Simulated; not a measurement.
# GaAs, response to strain

Consider GaAs in the zinc blende structure (space group F-43m, No. 216; a = 5.746 Å). Axes: x, y, z lie along the cube axes.

Strains are applied to the cell and any free atomic positions relax; under biaxial strain the out-of-plane vector relaxes too.

The values are results of PBE/PAW, no spin-orbit coupling, not measurements.

Notes on the quantities. pressure: mean of the normal stresses, compression positive.

```json
[
 {"change": "base", "band gap": "0.16 eV", "ratio −ε⊥/ε∥": "–", "pressure": "0.00 GPa"},
 {"change": "biaxial strain −2.08 %, plane normal [111], relaxed out of plane", "band gap": "0.30 eV", "ratio −ε⊥/ε∥": "0.43", "pressure": "2.19 GPa"},
 {"change": "biaxial strain −1.25 %, plane normal [111], relaxed out of plane", "band gap": "0.26 eV", "ratio −ε⊥/ε∥": "0.42", "pressure": "1.27 GPa"},
 {"change": "biaxial strain −0.83 %, plane normal [111], relaxed out of plane", "band gap": "0.23 eV", "ratio −ε⊥/ε∥": "0.41", "pressure": "0.83 GPa"},
 {"change": "biaxial strain −0.42 %, plane normal [111], relaxed out of plane", "band gap": "0.19 eV", "ratio −ε⊥/ε∥": "–", "pressure": "0.41 GPa"},
 {"change": "biaxial strain +0.83 %, plane normal [111], relaxed out of plane", "band gap": "0.06 eV", "ratio −ε⊥/ε∥": "0.40", "pressure": "-0.76 GPa"},
 {"change": "biaxial strain +1.25 %, plane normal [111], relaxed out of plane", "band gap": "zero", "ratio −ε⊥/ε∥": "–", "pressure": "-1.1 GPa"},
 {"change": "biaxial strain +1.67 %, plane normal [111], relaxed out of plane", "band gap": "0.05 eV", "ratio −ε⊥/ε∥": "0.40", "pressure": "-1.47 GPa"},
 {"change": "biaxial strain +2.08 %, plane normal [111], relaxed out of plane", "band gap": "0.06 eV", "ratio −ε⊥/ε∥": "0.40", "pressure": "-1.80 GPa"},
 {"change": "biaxial strain +2.50 %, plane normal [111], relaxed out of plane", "band gap": "0.06 eV", "ratio −ε⊥/ε∥": "0.39", "pressure": "-2.13 GPa"}
]
```

Stability against distortions was not tested. All final runs are without spin polarisation. Gaps under 0.05 eV, about the width of the smearing, are given as zero. A zero or small gap of GaAs can be the functional's error rather than a property of the material.
